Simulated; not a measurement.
**PBE against PBEsol: Na**

Base system: Na in the bcc (W type) structure (space group Im-3m, No. 229; a = 4.197 Å).

(Cell as relaxed with PBE.)

Levels (PAW, earlier PAW set): PBE (420 eV, without spin-orbit coupling); PBEsol (420 eV, no SOC).

Each level relaxes its own structure.

| quantity | PBE | PBEsol |
|---|---|---|
| volume per atom | 36.96 Å³ | 36.28 Å³ |
| lattice parameter a | 4.197 Å | 4.171 Å |
| band gap | zero | zero |

PBE's volume per atom lies 0.68 Å³ above PBEsol's (1.9 %); PBE's lattice parameter a lies 0.026 Å above PBEsol's (0.6 %); the two agree on the band gap. Neither level is exact; PBEsol is the comparison here, not a measurement.

Stability against distortions was not tested.
